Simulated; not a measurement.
Worked calculations on one periodic cell of amorphous carbon (C₁₀₀): C100, 100 atoms, volume 951.9 Å³, made by a melt-quench on the CHGNet potential and relaxed with DFT. It is a model cell: composition and starting density were chosen by hand, and all elements were melted together. Method: PBE-D3(BJ), scalar-relativistic without spin-orbit coupling (plane waves to 420 eV, PAW). Sampling: a 2×2×2 Γ-centred mesh; Fermi-Dirac width 0.01 eV; collinear spin, started from moments on atoms (at the end a net moment of 0.0 μB, with unpaired spins of both signs, a broken-symmetry state; no other order was tried). Its volume was relaxed, its shape was free, and it stands at a mean pressure of 0.0 GPa with stress components up to 0.2 GPa; the relaxation ran on one k-point at (1/4, 1/4, 1/4). Its density went from a set 2.12 to 2.10 g/cm³. The cell is small and was quenched far faster than a real film, so it is one sample of the glass.

Total energies at the same level (extrapolated to zero smearing): the glass cell -25034.410 eV at 0.0 GPa; graphite, relaxed, -1004.3409 eV for 4 atoms.

Problem. How much energy would crystallisation to that phase release at 0 K?

Solution. Per atom: -25034.410/100 − (-1004.3409/4) = -250.3441 − (-251.0852) = +0.7411 eV. A formula unit has 1 atom, so this is 1 × 0.7411 = 0.741 eV, or 72 kJ/mol (1 eV = 96.485 kJ/mol). Read it as an upper bound for a slowly cooled glass; no measured value is set beside it.

The cell was scaled and its atoms relaxed again at each volume (one k-point at (1/4, 1/4, 1/4)): 894.7 Å³, 9.55 GPa; 951.9 Å³, 0.00 GPa; 1009.0 Å³, -9.01 GPa.

Problem. Estimate the bulk modulus over this range from B = −dP/d ln V.

Solution. Between the ends: −(-9.01 − 9.55) / ln(1009.0/894.7) = 154 GPa, a mean over the range at 0 K with the atoms relaxed.
